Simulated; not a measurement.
Consider the following.

```
CELL_PARAMETERS angstrom
     -1.80240     1.89941     4.81236
      1.99641    -1.89941     4.88834
      1.80240     1.89941    -4.81236
ATOMIC_POSITIONS crystal
  Ti 0.74992 0.26183 0.51191
  Ti 0.00008 0.98817 0.98809
  O  0.54384 0.02877 0.48493
  O  0.79384 0.80057 0.00673
  O  0.20616 0.22123 0.01507
  O  0.95616 0.44943 0.49327
```

No spin polarisation.

The values are results of PBE (PAW; 420 eV plane waves; scalar-relativistic without spin-orbit coupling), not measurements. Γ-centred 12×12×12 mesh, Fermi–Dirac width 0.05 eV.

### Question
Estimate the stress (xx, yy, zz, yz, xz, xy; compression positive).

### Answer
(0.08, -0.40, -0.01, 0.00, -1.93, 0.00) GPa.

### Question
What is the computed space group?

### Answer
C2/m (No. 12).

### Question
Predict the band gap.

### Answer
2.14 eV.

### Question
What smallest direct gap does the calculation give?

### Answer
2.44 eV.

The cells carry an imposed strain or load. Stability against distortions was not tested. All final runs are without spin polarisation. The cell was made from TiO₂ in the anatase structure (space group I4_1/amd, No. 141) by this change: tensor shear ε_xz = +2.00 %.
